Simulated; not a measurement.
A geometry from early in the relaxation of the (115) surface of silicon, 2 pairs of surface atoms bonded, Cl on both atoms of one pair (paired Si at depth 0.0 Å) alone (bottom of the slab: built like the top, H on every dangling bond, free).

```
CELL_PARAMETERS angstrom
      7.73575     0.00000     0.00000
      1.93394    10.04903     0.00000
      0.00000     0.00000    32.00000
ATOMIC_POSITIONS crystal
  Si 0.09218 0.00506 0.30069
  Si 0.40464 0.00386 0.30040
  Si 0.43771 0.21828 0.32215
  Si 0.95275 0.22033 0.32239
  Si 0.18513 0.63447 0.33383
  Si 0.49818 0.63309 0.33354
  Si 0.52367 0.85147 0.35344
  Si 0.04998 0.85232 0.35372
  Si 0.18424 0.26749 0.36441
  Si 0.68598 0.25249 0.36130
  Si 0.62508 0.47819 0.38565
  Si 0.13339 0.48741 0.38793
  Si 0.27725 0.89290 0.39841
  Si 0.77757 0.88571 0.39212
  Si 0.72303 0.10764 0.41955
  Si 0.22132 0.11479 0.42111
  Si 0.37384 0.51713 0.42979
  Si 0.86677 0.52074 0.42703
  Si 0.81423 0.74215 0.45204
  Si 0.31556 0.74034 0.45416
  Si 0.46296 0.14815 0.46160
  Si 0.96296 0.14815 0.46160
  Si 0.90741 0.37037 0.48628
  Si 0.40741 0.37037 0.48628
  Si 0.55556 0.77778 0.49450
  Si 0.05556 0.77778 0.49450
  Si 0.00000 0.00000 0.51917
  Si 0.50000 0.00000 0.51917
  Si 0.64882 0.40616 0.52886
  Si 0.14776 0.40726 0.52706
  Si 0.09230 0.63075 0.55116
  Si 0.59012 0.62793 0.55395
  Si 0.73864 0.04358 0.56183
  Si 0.24094 0.03426 0.55892
  Si 0.18730 0.25524 0.58349
  Si 0.67906 0.26481 0.58981
  Si 0.83290 0.67494 0.59353
  Si 0.32630 0.65869 0.59469
  Si 0.27785 0.88218 0.61530
  Si 0.77997 0.89632 0.62113
  Si 0.93587 0.29302 0.62817
  Si 0.40698 0.30393 0.62906
  Si 0.29277 0.52548 0.65405
  Si 0.00760 0.50641 0.63379
  Si 0.03098 0.92839 0.65815
  Si 0.50590 0.93375 0.65561
  Si 0.37132 0.14347 0.68043
  Si 0.06005 0.14014 0.68089
  H  0.04048 0.96985 0.25728
  H  0.47337 0.96898 0.25694
  H  0.41599 0.31410 0.28595
  H  0.92668 0.31544 0.28603
  H  0.13400 0.59836 0.29042
  H  0.56500 0.59900 0.28988
  Cl 0.44351 0.18791 0.74076
  Cl 0.96271 0.18844 0.74084
```

Model: 56-atom slab, 15.8 Å thick at the start with caps and adatoms, 4x3x1 mesh, Fermi-Dirac 0.025 eV, dipole correction, one frame; no symmetry held; no spin, no spin-orbit, no U.

Task: Which of the free atoms feel forces over three tenths of the largest with PBE, and what are they? Held atoms (counted from 1): 21, 22, 23, 24, 25, 26, 27, 28.

Result: 

```
atom  Fx (eV/Å)     Fy     Fz
----  ---------  -----  -----
Si38       0.11   0.04  -0.21
Si43      -0.16  -0.07   0.08
Si40       0.01  -0.07   0.16
Si46       0.08   0.00  -0.15
Si42       0.05   0.05  -0.12
H53       -0.05  -0.02   0.13
Cl56      -0.05   0.04  -0.12
H49       -0.06  -0.01   0.11
Si31      -0.06   0.08  -0.07
Si35      -0.01  -0.10  -0.07
Si37       0.02  -0.05   0.11
Si44       0.11  -0.01  -0.05
H50        0.05  -0.02   0.10
Cl55       0.07   0.02  -0.08
Si33      -0.04   0.07   0.03
H54        0.04  -0.01   0.09
Si34       0.05  -0.01  -0.06
Si41       0.00   0.08  -0.01
Si2       -0.03  -0.05  -0.04
Si4        0.00   0.07   0.02
Si12       0.02   0.02   0.06
Si39      -0.02  -0.05  -0.04
Si47      -0.04   0.05   0.03
Si48       0.04   0.02   0.06
```
